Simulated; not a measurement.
Start from Li2Se in the anti-fluorite structure (space group Fm-3m, No. 225).

```
CELL_PARAMETERS angstrom
      0.00000     2.97241     2.97241
      2.97241     0.00000     2.97241
      2.97241     2.97241     0.00000
ATOMIC_POSITIONS crystal
  Li 0.25000 0.25000 0.25000
  Li 0.75000 0.75000 0.75000
  Se 0.00000 0.00000 0.00000
```

Cartesian axes are those of the cell as printed.

The values are results of PBEsol/PAW, no spin-orbit coupling, not measurements.

Strains are applied to the cell and any free atomic positions relax.

One change was made to it. Results:

The band gap decreases by 0.10 eV, from 2.82 eV to 2.72 eV; the smallest direct gap shrinks by 0.11 eV to 3.25 eV; the energy rises by 2.5 meV/atom; the valence-band top at Γ (three highest levels, from the VBM) changes from 0.00, 0.00, 0.00 eV to 0.00, -0.09, -0.17 eV.

### Question
Name the change that was made.
A) tensor shear ε_xy = +0.57 %
B) tensor shear ε_xy = +0.29 %
C) tensor shear ε_xy = +2.00 %
D) tensor shear ε_xy = +1.43 %

### Answer
C, tensor shear ε_xy = +2.00 %. For comparison, the energy relative to the base in the other runs: tensor shear ε_xy = +0.57 % gives +0.2 meV/atom; tensor shear ε_xy = +0.29 % gives +0.1 meV/atom; tensor shear ε_xy = +1.43 % gives +1.3 meV/atom.

Whether these cells are dynamically stable was not tested.
